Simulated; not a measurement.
Consider HgTe in the zinc blende structure (space group F-43m, No. 216).

```xyz
2
Lattice="0.0000 3.2175 3.2175 3.2175 0.0000 3.2175 3.2175 3.2175 0.0000" Properties=species:S:1:pos:R:3 pbc="T T T"
Hg     0.0000     0.0000     0.0000
Te     1.6087     1.6087     1.6087
```

Cartesian axes are those of the cell as printed.

Computed with DFT with LDA, PAW potentials and a 420 eV plane-wave cutoff, without spin-orbit coupling.

Base values:

* **Pressure**: 0.0 GPa
* **Shortest interatomic distance**: 5.266 bohr

One thing is altered: the cell is compressed by 1.00 % along z with no lateral relaxation; the atoms relax in the strained cell.

### Question
What happens to the valley order, energy relative to the base, pressure and shortest interatomic distance?

### Answer
The valley order (the lowest conduction-band minima on the path, energy above the VBM, named in the base's zone) is Γ 0.04 eV; L along [1-11] 0.59 eV; the energy grows by 0.6 meV/atom; the pressure (mean of the normal stresses, compression positive) goes from zero to 0.5 GPa; the shortest interatomic distance decreases by 0.0175 bohr to 5.248 bohr.

Spin-orbit coupling, missing from the scalar runs, can matter with Hg and Te. No phonon test of stability was made. The final runs are not spin-polarised. Without strain, HgTe is a zero-gap semimetal at this level, its filled and empty bands touching at Γ. The 0.04 eV at Γ is the strain's splitting of these touching levels, not an ordinary conduction valley, and is smaller than the smearing width of 0.05 eV.
